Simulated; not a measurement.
A self-consistent single point of Ba2HfS4 (I4/mmm, 7 atoms in the cell) with the unnamed code.

Method of the run: LDA (PW92), default PAW files made with PBE (plane waves; the unnamed code).

```yaml
crystal:
  lattice:
    - [-2.47359, 2.47359, 7.92650]
    - [2.47359, -2.47359, 7.92650]
    - [2.47359, 2.47359, -7.92650]
  atoms:
    - { symbol: Ba, position: [0.35780, 0.35780, 0.00000] }
    - { symbol: Ba, position: [0.64220, 0.64220, 0.00000] }
    - { symbol: Hf, position: [0.00000, 0.00000, 0.00000] }
    - { symbol: S, position: [0.50000, 0.00000, 0.50000] }
    - { symbol: S, position: [0.00000, 0.50000, 0.50000] }
    - { symbol: S, position: [0.83864, 0.83864, 0.00000] }
    - { symbol: S, position: [0.16136, 0.16136, 0.00000] }
```

Reference input (self-consistent single point, DFT, LDA (PW92), plane waves, default PAW files made with PBE): basis.ecutwfc = 420 eV; kpoints.mp_grid.grid = 6 6 6; hamiltonian.xc = lda; hamiltonian.pseudopotentials = {kind: paw} (the program's default PAW files); scf.occupations.method = fixed. This run's input differs from it in these lines:

Unnamed-code input:
```diff
@@ -18,3 +18,3 @@
   mp_grid:
-    grid: [6, 6, 6]
+    grid: [3, 3, 3]
 hamiltonian:
```

Output, abridged:

```
SCF iter   1: F=—  HF=-30527.959189 eV  |F-HF|=—  |Δ(HF+E_count)|=         —  Δρ=5.63e-3  dr2=8.70e-2  ethr=1.77e-3  ⟨swp⟩=4.8  Hψ=863  notcnv=0  defer=26
all-band conjugate gradients solve this SCF's bands
preconditioner: auto → Resta (q_TF=auto, 2.302 Å⁻¹)
SCF iter   2: F=—  HF=-30527.940259 eV  |F-HF|=—  |Δ(HF+E_count)|=   1.89e-2  Δρ=2.64e-3  dr2=1.18e-2  ethr=1.24e-4  ⟨swp⟩=2.8  Hψ=390  notcnv=0  defer=28
   [... lines left out ...]
SCF iter   5: F=—  HF=-30527.936967 eV  |F-HF|=—  |Δ(HF+E_count)|=   9.32e-5  Δρ=1.04e-4  dr2=2.62e-5  ethr=3.73e-7  ⟨swp⟩=2.0  Hψ=403  notcnv=0  defer=26
SCF iter   6: F=—  HF=-30527.937104 eV  |F-HF|=—  |Δ(HF+E_count)|=   1.37e-4  Δρ=3.38e-5  dr2=2.90e-6  ethr=3.74e-8  ⟨swp⟩=2.3  Hψ=457  notcnv=0  defer=18
SCF iter   7: F=—  HF=-30527.937105 eV  |F-HF|=—  |Δ(HF+E_count)|=   1.25e-6  Δρ=7.18e-6  dr2=2.02e-7  ethr=4.14e-9  ⟨swp⟩=2.0  Hψ=400  notcnv=0  defer=18
SCF iter   8: F=-30527.937105 eV  HF=-30527.937105 eV  |F-HF|=7.91e-9  |Δ(HF+E_count)|=   7.13e-8  Δρ=2.32e-6  dr2=1.57e-8  ethr=1.43e-10  ⟨swp⟩=15.2  Hψ=1536  notcnv=0
SCF 1 converged in 8 iterations: F = -30527.937105 eV  dr2 = 1.57e-8
Free energy (F): -30527.937105 eV
Internal energy: -30527.937105 eV  (E = F + TS)
E sigma→0 (E₀):  -30527.937105 eV
Fermi energy:    7.056500 eV
--- Forces (eV/Å), atoms counted from 1 ---
  atom   1  Ba     0.00000000    -0.00000000     0.09021715
  atom   2  Ba     0.00000000     0.00000000    -0.09021715
  atom   3  Hf     0.00000000     0.00000000     0.00000000
  atom   4  S      0.00000000     0.00000000     0.00000000
  atom   5  S      0.00000000     0.00000000     0.00000000
  atom   6  S      0.00000000     0.00000000     0.03535991
  atom   7  S      0.00000000     0.00000000    -0.03535991
--- Stress (GPa, compression-positive) ---
       -3.703716       0.000000       0.000000
        0.000000      -3.703716       0.000000
        0.000000       0.000000      -4.194795
  P = ⅓ Tr σ = -3.8674 GPa (-38.674 kbar)
  The stress holds the Pulay correction. Without it, at fixed plane waves, as pw.x and ABINIT print it: P = -3.8785 GPa
```

The run converged in 8 iterations. Against the reference run the free energy rises by 12.2 meV/atom, the pressure goes from -4.01 to -3.87 GPa, the largest force moves little (0.092 to 0.090 eV/Å) and the gap on the mesh goes from 0.734 to 0.845 eV.

The starting cell comes from a database of computed structures (which also holds hypothetical and non-ambient phases and stackings), without a prior relaxation at this level. Spin-orbit coupling is off. With a pressure of about -4 GPa the cell is away from its equilibrium volume at this level. The unnamed code's pressure includes its estimate of the finite-basis (Pulay) stress. Another mesh or the band path of this cell gives a smaller gap, so this value is not converged in the mesh.
